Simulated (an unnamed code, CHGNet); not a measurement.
For TaN (P-62m, No. 189), the machine-learned potential CHGNet 0.3.0 (trained on PBE and PBE+U data) gives:

- lattice constant a = 5.250 Å
- lattice parameter c = 2.903 Å

Problem. What does r²SCAN+rVV10 (PAW; the unnamed code) give for the same quantities?

Solution. 
- lattice constant a: 5.189 Å (falls by 1.2 %)
- lattice parameter c: 2.905 Å (hardly moves)

Changes are worked out from the printed values.

Unless a cell is named, each level is at its own relaxed cell (CHGNet 0.3.0 11.55, r²SCAN+rVV10 11.29 Å³/atom).

Levels without +SOC leave out spin–orbit coupling, which shifts energies and cells of such heavy elements.

The unnamed code's density-functional and Hartree–Fock values are scalar-relativistic unless marked +SOC, with PAW data made under PBE.
